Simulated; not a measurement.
Consider CdSe in the zinc blende structure (space group F-43m, No. 216; a = 6.0820 Å). Axes: x, y, z lie along the cube axes.

Calculations: DFT with PBEsol, PAW potentials and a 420 eV plane-wave cutoff, no spin-orbit coupling, earlier PAW set.

Strains are applied to the cell and any free atomic positions relax; under biaxial strain the out-of-plane vector relaxes too.

One change was made to it. Results:

The band gap falls by 0.07 eV to 0.41 eV; the energy rises by 5.8 meV/atom.

**Question.** Which of these changes matches the shifts?
A) isotropic strain +1.21 %
B) isotropic strain +4.09 %
C) biaxial strain +4.23 %, plane normal [001], relaxed out of plane

**Answer.** A, isotropic strain +1.21 %. For comparison, the band gap in the other runs: isotropic strain +4.09 % gives 0.25 eV; biaxial strain +4.23 %, plane normal [001], relaxed out of plane gives 0.25 eV.

No phonon test of stability was made. The zero or small gap of CdSe under isotropic strain +4.09 % and CdSe under biaxial strain +4.23 %, plane normal [001], relaxed out of plane can change with the level of theory.
